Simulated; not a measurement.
# Co2P: P → S

Take Co₂P (space group P-62m, No. 189; a = 5.656 Å, c = 3.360 Å; ferromagnetic; a cell from a computed database, its experimental status unchecked) as the base.

The change: every P is replaced by S; the structure is relaxed again.

All numbers come from an electronic-structure code, PBEsol, PAW, cutoff 420 eV, no spin-orbit coupling. Γ-centred 10×10×14 mesh, Fermi–Dirac width 0.05 eV.

The density increases by 0.12 g/cm³ to 8.09 g/cm³ and the c/a ratio shrinks by 0.013 (0.594 → 0.581). The space group stays P-62m (No. 189) and the band gap stays zero. The magnetic state changes from ferromagnetic to non-magnetic.

The magnetic state is the one reached from the starting moments; the real material's order can differ, and small cells can't hold many antiferromagnetic ones. Whether these cells are dynamically stable was not tested. As relaxed here, Co2S is a hypothetical phase, not in the database extracts checked. Seeded moments were not kept for P → S. Spin-polarised in the final run: base; the other runs are not.
